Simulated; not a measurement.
# Fault energy of cubic Ca on sliding a {111} slip plane along <112>

Cell of 9 layers at fixed height, atoms free along the normal alone. Materials are held in the type named, stable or not.

Computed with PBE (plane waves to 420 eV, PAW). Spin–orbit coupling is left out.

```json
[
 {"slide (a/6<112>)": "0.2", "γ (mJ/m²)": "[?]"},
 {"slide (a/6<112>)": "0.4", "γ (mJ/m²)": "45"},
 {"slide (a/6<112>)": "0.5", "γ (mJ/m²)": "50"},
 {"slide (a/6<112>)": "0.6", "γ (mJ/m²)": "50"},
 {"slide (a/6<112>)": "0.8", "γ (mJ/m²)": "30"},
 {"slide (a/6<112>)": "1.25", "γ (mJ/m²)": "55"},
 {"slide (a/6<112>)": "1.5", "γ (mJ/m²)": "170"},
 {"slide (a/6<112>)": "1.75", "γ (mJ/m²)": "[?]"}
]
```

Problem. Fill in the missing entries.

Solution. 
- 1.75, γ (mJ/m²): 270
- 0.2, γ (mJ/m²): 20
